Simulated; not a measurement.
The reference is HfO2 (space group P4_2/nmc, No. 137; a = 3.567 Å, c = 5.166 Å).

The change: the cell is scaled by 0.9952 in all directions, atoms relaxed at fixed cell.

Levels (PAW): PBEsol (420 eV, without spin-orbit coupling); r2SCAN (500 eV, without spin-orbit coupling).

The geometry is relaxed with PBEsol.

| Property | Value |
|---|---|
| PBEsol band gap | 4.54 eV |
| PBEsol smallest direct gap | 4.66 eV |
| PBEsol pressure | 3.12 GPa |

Q: Predict the band gap, smallest direct gap and pressure from r2SCAN.

A: The band gap rises by 0.66 eV (4.54 eV → 5.20 eV); the smallest direct gap goes up by 0.67 eV to 5.33 eV; the pressure grows by 2.38 GPa (3.12 GPa → 5.50 GPa).

Single points use the geometry relaxed with PBEsol. Their cutoffs differ, which shifts pressures a little. Spin-orbit coupling, missing from the scalar runs, can matter with Hf. The cells carry an imposed strain or load. No phonon test of stability was made. This is not the structure that HfO2 has at room temperature and ambient pressure.
